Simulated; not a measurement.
Start of a relaxation of (Al,Si)(P,Si) alloy cell AlPSi14 (zinc blende start), prepared with a machine-learned potential:

```xyz
32
Lattice="-5.4765 5.4764 5.4775 5.4765 -5.4768 5.4779 5.4776 5.4779 -5.4779" Properties=species:S:1:pos:R:3 pbc="T T T"
Si     5.4841     2.7323    -2.7434
Si     5.4855     0.0016    -0.0223
Si     5.4597    -2.7549     2.7471
Al     2.7245     5.4953    -2.7666
Si     0.0181     0.0081     0.0008
Si     2.7233     2.7309    -0.0025
Si     2.7258    -0.0156     2.7447
Al     5.4920     2.7208     2.7153
Si     2.7331    -2.7438     5.4615
Si    -0.0217     5.4600     0.0265
Si     0.0229     2.7619     2.7513
Si     2.7240     5.4846     2.7380
Si     0.0037     0.0139     5.4785
Si     2.7265     2.7229     5.4734
Si    -2.7232     5.4937     2.7439
Si    -2.7191     2.7571     5.5074
Si     1.3536    -1.3720     4.1041
P      6.8471     1.3635     1.2606
Si     1.3086     4.0655    -1.3310
Si    -1.3224     1.4334     4.1544
Si     1.3749     1.3717     1.3855
Si     4.0567     4.1514     1.3164
Si     4.0636     1.3093     4.1422
Si    -4.0466     4.1511     4.1466
Si    -1.3755     4.1023     1.3955
Si     1.3646     6.8432     1.3717
P      1.3885     4.1110     4.1138
Si     4.1017    -4.1265     4.1095
Si     1.3643     1.3719     6.8587
Si     4.1580     4.0646    -4.1640
Si     4.1135     1.3845    -1.3790
Si     4.1203    -1.3647     1.3902
```

The numbers are results of PBE (plane waves to 420 eV, PAW), not measurements. No spin–orbit coupling. Its k-point mesh 3×3×3, Fermi–Dirac width 0.01 eV.

Held fixed: nothing of the cell; free forces relaxed under 0.03 eV/Å.

Task: What does it relax into, and how much energy is released?

Result: The energy falls by 0.083 eV, and the end has space group P1.

```xyz
32
Lattice="-5.4773 5.4768 5.4896 5.4771 -5.4758 5.4884 5.4845 5.4830 -5.4886" Properties=species:S:1:pos:R:3 pbc="T T T"
Si     5.4781     2.7474    -2.7734
Si     5.4962     0.0153    -0.0259
Si     5.4607    -2.7566     2.7754
Al     2.7415     5.4979    -2.7656
Si     0.0362    -0.0092     0.0025
Si     2.7149     2.7529    -0.0068
Si     2.7327    -0.0168     2.7666
Al     5.5031     2.7272     2.7125
Si     2.7291    -2.7492     5.4707
Si    -0.0433     5.4476     0.0290
Si     0.0211     2.7569     2.7817
Si     2.7396     5.4791     2.7297
Si    -0.0235     0.0278     5.4923
Si     2.7568     2.7140     5.4811
Si    -2.7256     5.4976     2.7664
Si    -2.7049     2.7716     5.5272
Si     1.3350    -1.3712     4.1138
P      6.8648     1.3582     1.2540
Si     1.3148     4.0952    -1.3545
Si    -1.3431     1.4372     4.1522
Si     1.3908     1.3760     1.3967
Si     4.0816     4.1193     1.3343
Si     4.0897     1.3234     4.1146
Si    -4.0511     4.1270     4.1370
Si    -1.3853     4.1033     1.4203
Si     1.3549     6.8438     1.3756
P      1.4035     4.1198     4.1154
Si     4.1012    -4.1446     4.1322
Si     1.3527     1.3763     6.8733
Si     4.1339     4.1044    -4.1688
Si     4.1196     1.4026    -1.3959
Si     4.1369    -1.3657     1.4101
```
